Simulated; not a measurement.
```
CELL_PARAMETERS angstrom
     -0.01057     4.47153     4.47153
      4.47153    -0.01057     4.47153
      4.47153     4.47153    -0.01057
ATOMIC_POSITIONS crystal
  Ti 0.00000 0.00000 0.00000
  Zr 0.00000 0.00000 0.50000
  Zr 0.00000 0.50000 0.00000
  Zr 0.00000 0.50000 0.50000
  Zr 0.50000 0.00000 0.00000
  Ti 0.50000 0.00000 0.50000
  Ti 0.50000 0.50000 0.00000
  Zr 0.50000 0.50000 0.50000
  N  0.26065 0.24998 0.24998
  N  0.25002 0.23935 0.75002
  N  0.25002 0.75002 0.23935
  N  0.25506 0.75506 0.75506
  N  0.74494 0.24494 0.24494
  N  0.74998 0.24998 0.76065
  N  0.74998 0.76065 0.24998
  N  0.73935 0.75002 0.75002
```

Computed with PBE (plane waves to 420 eV, PAW). Scalar-relativistic, without spin–orbit coupling; the runs are not spin-polarised. Its k-point mesh 5×5×5, Fermi–Dirac width 0.05 eV.

Problem. Give the composition and order of this alloy cell, and its volume and bond lengths.

Solution. A 16-atom cell of (Ti,Zr)N started in the rock salt structure, site fractions Ti 0.375, Zr 0.625, short-range order -0.07 among the nearest mixed sites of the first mixed sublattice (0 is random, a negative value favours unlike neighbours), space group R-3m at the end, an ordered arrangement that its symmetry holds.
| Property | Value |
|---|---|
| volume per atom | 11.22 Å³ |
| N–Zr bonds (within 1.22 times the sum of covalent radii) | 2.267 Å on average, from 2.239 to 2.286 (30) |
| N–Ti bonds (within 1.22 times the sum of covalent radii) | 2.192 Å on average, from 2.191 to 2.194 (18) |
